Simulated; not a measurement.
Starting geometry of a relaxation of a model of amorphous Sn24Te24, as a machine-learned potential (CHGNet) left it. It is a model cell: composition and starting density were chosen by hand, and all elements were melted together.

```
SnTe
1.0
   11.68306     0.00000     0.00000
    0.00000    11.68306     0.00000
    0.00000     0.00000    11.68306
Sn Te
24 24
Direct
  0.91976   0.04255   0.01499
  0.17988   0.31495   0.56583
  0.28042   0.29772   0.94548
  0.43134   0.61083   0.94524
  0.37671   0.13474   0.58774
  0.81853   0.64298   0.59796
  0.00146   0.83412   0.33353
  0.08833   0.55905   0.75468
  0.24855   0.48980   0.20622
  0.59740   0.37205   0.63130
  0.64682   0.98127   0.73098
  0.65406   0.70599   0.14035
  0.03224   0.90862   0.73912
  0.38542   0.62610   0.50714
  0.06077   0.46996   0.38437
  0.79888   0.48935   0.91378
  0.60280   0.90739   0.39682
  0.33856   0.97821   0.94542
  0.08039   0.66740   0.05535
  0.12828   0.24599   0.21966
  0.32990   0.93803   0.30528
  0.62691   0.14697   0.05031
  0.87864   0.16140   0.49330
  0.71528   0.40044   0.30943
  0.83735   0.89323   0.54496
  0.13344   0.09488   0.43311
  0.32163   0.44899   0.74029
  0.11776   0.92721   0.12448
  0.85003   0.11738   0.79006
  0.75936   0.93244   0.19859
  0.63419   0.62323   0.41334
  0.37564   0.70867   0.20691
  0.24326   0.75313   0.84953
  0.89069   0.39834   0.59142
  0.60347   0.43857   0.07759
  0.39417   0.14171   0.15330
  0.62315   0.17772   0.46292
  0.42646   0.88713   0.58001
  0.36684   0.39000   0.40642
  0.57416   0.88114   0.95592
  0.18065   0.11263   0.79257
  0.90220   0.73495   0.87280
  0.61362   0.59371   0.75760
  0.52793   0.20390   0.81620
  0.04540   0.40722   0.96150
  0.87653   0.23079   0.20329
  0.13234   0.68507   0.50351
  0.90736   0.60322   0.23252
```

Calculation: PBE-D3(BJ), scalar-relativistic without spin-orbit coupling, PAW (unnamed code default set, large-core Te) (plane waves to 420 eV). Sampling: one k-point at (1/4, 1/4, 1/4); Fermi-Dirac width 0.05 eV; no spin polarisation. The cell may change its volume and shape.

Bonds are counted up to Sn-Sn 3.34 Å, Sn-Te 3.42 Å, Te-Te 3.31 Å.

What does the relaxation do?

The energy falls by 91 meV/atom in 24 steps, and the largest force component goes from 0.81 to 0.020 eV/Å. The calculation finished and met its thresholds. The volume changes by -4.0 %, to 1530.8 Å³ (the energy change holds a step of up to some meV/atom where a fresh plane-wave basis is taken at the new cell). Stress components of up to 0.0 GPa stay. Mean coordination at one set of cut-offs (metal atoms count anions alone where O, N, F or Cl are present): Sn 4.50 to 4.88, Te 4.17 to 4.21.

How do the atoms move (Å, apart from the cell's own change and a common shift)?


```
atom     dx     dy     dz
----  -----  -----  -----
Sn1   -0.95  -1.41   0.05
Sn15   0.42   0.03  -1.29
Sn9    0.79   0.44  -0.54
Sn16  -0.53  -0.89   0.13
Sn2   -0.44   0.68  -0.62
Te32   0.61   0.54   0.46
Sn22  -0.07  -0.16   0.89
Te34  -0.53  -0.61   0.40
Sn17  -0.08   0.03   0.89
Sn21  -0.86  -0.16   0.17
Te29   0.30  -0.09   0.74
Sn18   0.42   0.38  -0.56
Te37  -0.27  -0.16  -0.72
Sn23  -0.31  -0.20  -0.62
Te38  -0.59   0.42   0.07
Te28  -0.43   0.41  -0.38
Te30  -0.02  -0.12   0.68
Te47   0.32  -0.30  -0.48
Te35  -0.28  -0.36   0.41
Sn13  -0.03   0.17   0.58
Sn20   0.08  -0.53  -0.25
Sn5   -0.25   0.49  -0.02
Sn11   0.15   0.52  -0.01
Te25   0.43  -0.16   0.30
Sn12  -0.06  -0.33   0.38
Sn6    0.34  -0.25   0.29
Te36  -0.21  -0.46   0.02
Te42   0.05  -0.40   0.28
Sn3   -0.11   0.41   0.15
Te41   0.16   0.37  -0.18
Sn19   0.39   0.15  -0.09
Sn24   0.40   0.06   0.15
Sn8    0.16  -0.08  -0.38
Te40   0.21  -0.03  -0.32
Sn10  -0.04   0.05  -0.35
Sn4    0.08   0.31  -0.15
Te44   0.27   0.17   0.14
Te43   0.31  -0.11   0.09
Te31   0.19  -0.07   0.26
Te45   0.11   0.27  -0.13
Te39  -0.06   0.11  -0.25
Te27   0.17   0.20   0.02
Sn7   -0.21   0.03   0.14
Te26  -0.14   0.18   0.10
Te46   0.09   0.12  -0.18
Sn14   0.18   0.13  -0.04
Te33  -0.01   0.17  -0.09
Te48  -0.11   0.03  -0.14
```
